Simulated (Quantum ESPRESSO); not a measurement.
A self-consistent single point of FeAl (Pm, 2 atoms in the cell) with Quantum ESPRESSO.

Level of theory: PBE, PSlibrary PAW (PBE) pseudopotentials (plane waves; Quantum ESPRESSO 7.5).

```
FeAl
1.0
    2.91000     0.00000     0.00000
    0.00000     2.91000     0.00000
    0.00000     0.00000     2.91000
Al Fe
1 1
Direct
  0.50005   0.49897   0.49467
  0.99995   0.00103   0.00533
```

Reference input (self-consistent single point, DFT, PBE, plane waves, PSlibrary PAW (PBE) pseudopotentials): ecutwfc = 55 Ry; ecutrho = 330 Ry; occupations = smearing; smearing = gaussian; degauss = 0.019992 Ry; potentials = {Al: Al.pbe-n-kjpaw_psl.1.0.0.UPF, Fe: Fe.pbe-n-kjpaw_psl.1.0.0.UPF}; K_POINTS = automatic 9 9 9 1 1 1; conv_thr = 1e-11 Ry. This run's input differs from it in these lines:

```diff
@@ -13,4 +13,4 @@
  ntyp = 2
- ecutwfc = 55
- ecutrho = 330
+ ecutwfc = 33
+ ecutrho = 198
  occupations = 'smearing'
```

The program printed (abridged):

```
     Self-consistent Calculation

     iteration #  1     ecut=    33.00 Ry     beta= 0.70

     Threshold (ethr) on eigenvalues was too large:
     Diagonalizing with lowered threshold

     total energy              =    -181.27727626 Ry
     estimated scf accuracy    <       0.06682146 Ry

     iteration #  2     ecut=    33.00 Ry     beta= 0.70

     total energy              =    -181.21543180 Ry
     estimated scf accuracy    <       0.68868261 Ry

     iteration #  3     ecut=    33.00 Ry     beta= 0.70

     total energy              =    -181.30751859 Ry
     estimated scf accuracy    <       0.00720566 Ry

   [... 6 blocks of this kind left out ...]

     iteration # 10     ecut=    33.00 Ry     beta= 0.70

     total energy              =    -181.30848828 Ry
     estimated scf accuracy    <          6.2E-11 Ry

     iteration # 11     ecut=    33.00 Ry     beta= 0.70
     End of self-consistent calculation

     Number of k-points >= 100: set verbosity='high' to print the bands.

     the Fermi energy is    10.9191 ev

!    total energy              =    -181.30848828 Ry
     estimated scf accuracy    <          2.9E-12 Ry
     smearing contrib. (-TS)   =      -0.00825595 Ry
     internal energy E=F+TS    =    -181.30023232 Ry

     convergence has been achieved in  11 iterations

     Forces acting on atoms (cartesian axes, Ry/au):

     atom    1 type  1   force =    -0.00008368    0.00166411    0.00855929
     atom    2 type  2   force =     0.00008368   -0.00166411   -0.00855929

     Total force =     0.012332     Total SCF correction =     0.000000

          total   stress  (Ry/bohr**3)                   (kbar)     P=      -67.78
  -0.00045924  -0.00000002  -0.00000009          -67.56       -0.00       -0.01
  -0.00000002  -0.00045940   0.00000182           -0.00      -67.58        0.27
  -0.00000009   0.00000182  -0.00046354           -0.01        0.27      -68.19

   JOB DONE.
```

The run converged in 11 iterations. Against the reference run the free energy rises by 26.8 meV/atom, the pressure goes from -6.38 to -6.78 GPa and the largest force stays at 0.224 eV/Å.

The starting cell has typed, rounded lattice constants, without a prior relaxation at this level. Its atoms were displaced at random from the sites of space group no. 221. Spin polarisation is off.

Cost on one core of a shared machine: roughly 50 s.
